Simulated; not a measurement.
A stack in vacuum: SnSe2 (1×1) on ZrSe2 (1×1), started at parallel, shifted by (2/3,1/3) (ZrSe2 octahedral (1T); SnSe2 octahedral (1T); facing Se atop Se, which symmetry holds and which is mostly a maximum against sliding; layers strained to one cell).

Levels used, each named beside its values: PBE+D3(BJ) (plane waves to 420 eV, PAW); PBE+D3(BJ) with spin-orbit coupling (plane waves to 420 eV, PAW); HSE06 (plane waves to 420 eV, PAW). Geometries and values that name no level are of the first. Values not marked SOC have no spin–orbit coupling. Its k-point mesh 9×9×1, Fermi–Dirac width 0.01 eV. HSE06 ran on meshes of its own (9×9×1); its edges and gaps are taken over the mesh and over extra points off it, mostly where PBE has its edges. A dipole correction is on.

Problem. Predict its spacing, binding, gap and band alignment.

Solution. The gap between facing atomic planes is 3.53 Å and the step of the vacuum level across the stack (top less bottom) is -0.16 eV. The in-plane strain of SnSe2 against the same sheet relaxed alone is -1.8 %. The interaction energy of the frozen layers is -16.3 meV/Å² and the interaction energy without the D3 term at this geometry is +2.3 meV/Å². The PBE gap over the mesh and listed points off it comes out as 0.29 eV, indirect (lowest direct gap 1.10 eV). The valence and conduction edges under the vacuum level of the lower face is 5.55 and 5.27 eV and the HSE06 gap at the same geometry is 0.95 eV. The PBE+SOC gap at the same geometry is 0.14 eV and the valence and conduction offsets, upper less lower, from the shift of the potential inside the sheets is -0.40 and -0.11 eV. The pair of offsets from the separate layers' vacuum levels comes out as -0.25 and +0.04 eV , which alone would make the alignment type I (straddling). With the shift of the potential inside the stack counted, the alignment is type II (staggered).
